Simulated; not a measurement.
We look at the adsorption energy of H2O on slab B, per molecule. Reaction: cell B + H2O (gas) → cell A. A negative value means that the right-hand side lies lower.

Cell A: a slab of CsI (CsCl type, Pm-3m) cut along (110), 19 atoms, rectangular cell of 9.33 × 6.60 Å (61.6 Å²), symmetry Pmm2 within 0.02 Å, 13.4 Å thick under 16 Å of vacuum, in-plane vectors held at the crystal's; planes from bottom to top: Cs2I2 × 4 | O | H2, its two faces unlike (dipole correction applied); added, foreign or displaced atoms, above the top plane: H2O bound through O to 1 Cs at 3.08 Å; against B it holds H2O more, on a cell with four atoms a plane; spin state with PBE: run without spin, k-point mesh 3×5×1.
```yaml
crystal:
  lattice:
    - [9.33042, 0.00000, 0.00000]
    - [0.00000, 6.59760, 0.00000]
    - [0.00000, 0.00000, 29.44313]
  atoms:
    - { symbol: Cs, position: [0.00000, 0.75000, 0.27503] }
    - { symbol: I, position: [0.24996, 0.25001, 0.27199] }
    - { symbol: Cs, position: [0.00000, 0.25000, 0.38256] }
    - { symbol: I, position: [0.24978, 0.75001, 0.38385] }
    - { symbol: Cs, position: [0.00000, 0.75000, 0.49749] }
    - { symbol: I, position: [0.25136, 0.25004, 0.49515] }
    - { symbol: Cs, position: [0.00000, 0.25000, 0.60333] }
    - { symbol: I, position: [0.25150, 0.75021, 0.60919] }
    - { symbol: Cs, position: [0.50000, 0.75000, 0.27506] }
    - { symbol: I, position: [0.75004, 0.24999, 0.27199] }
    - { symbol: Cs, position: [0.50000, 0.25000, 0.38240] }
    - { symbol: I, position: [0.75022, 0.74999, 0.38385] }
    - { symbol: Cs, position: [0.50000, 0.75000, 0.49690] }
    - { symbol: I, position: [0.74864, 0.24996, 0.49515] }
    - { symbol: Cs, position: [0.50000, 0.25000, 0.60393] }
    - { symbol: I, position: [0.74850, 0.74979, 0.60919] }
    - { symbol: O, position: [0.00000, 0.25000, 0.70799] }
    - { symbol: H, position: [0.99952, 0.36691, 0.72793] }
    - { symbol: H, position: [0.00048, 0.13309, 0.72793] }
```

Cell B: a slab of CsI (CsCl type, Pm-3m) cut along (110), 16 atoms, rectangular cell of 9.33 × 6.60 Å (61.6 Å²), symmetry Pmma within 0.02 Å, 9.9 Å thick under 16 Å of vacuum, in-plane vectors held at the crystal's; planes from bottom to top: Cs2I2 × 4; all atoms within 0.5 Å of the crystal's sites, so no reconstruction; spin state with PBE: run without spin, k-point mesh 3×5×1.
```
CELL_PARAMETERS angstrom
      9.33042     0.00000     0.00000
      0.00000     6.59760     0.00000
      0.00000     0.00000    25.89640
ATOMIC_POSITIONS crystal
  Cs 0.00000 0.75000 0.31262
  I  0.25000 0.25000 0.30890
  Cs 0.00000 0.25000 0.43504
  I  0.25000 0.75000 0.43643
  Cs 0.00000 0.75000 0.56496
  I  0.25000 0.25000 0.56357
  Cs 0.00000 0.25000 0.68738
  I  0.25000 0.75000 0.69110
  Cs 0.50000 0.75000 0.31262
  I  0.75000 0.25000 0.30890
  Cs 0.50000 0.25000 0.43504
  I  0.75000 0.75000 0.43643
  Cs 0.50000 0.75000 0.56496
  I  0.75000 0.25000 0.56357
  Cs 0.50000 0.25000 0.68738
  I  0.75000 0.75000 0.69110
```

Reference: an isolated H2O molecule (singlet) in a box of 11 × 13 × 13 Å.

Plane-wave PAW calculations with the program, its default PAW set, cutoff 420 eV, 500 eV for r2SCAN. The structures are at rest with PBE, within the held lattices; other levels are single points on them. HSE06 runs on coarser k-point meshes, mended by the PBE difference between the two meshes. Neutral cells; Fermi-Dirac smearing of at most 0.05 eV in the solids, energies taken to zero width. The lattices are those relaxed with PBE, so at other levels the solids can be strained, which adds to the spread. A dispersion term (D3(BJ), or D4 for r2SCAN) was computed beside these levels and is taken off wherever the name lacks it. Nuclei at rest; no vibrational terms. No structure search was made; lower ones may exist. Spin-orbit coupling is left out. Values are for these cell sizes. Cell A has symmetry Pmm2 within 0.02 Å and got no random move, so less symmetric positions, which may lie lower, weren't tried.

### Question
Predict the value from r2SCAN.

### Answer
-0.23 eV, for cell B + H2O (gas) → cell A.

### Question
What do the other levels give, and how wide is the spread?

### Answer
| Functional | value (eV) | less r2SCAN |
|---|---|---|
| HSE06 | -0.21 | 0.02 |

The levels shown span only 0.02 eV, too little to tell them apart.
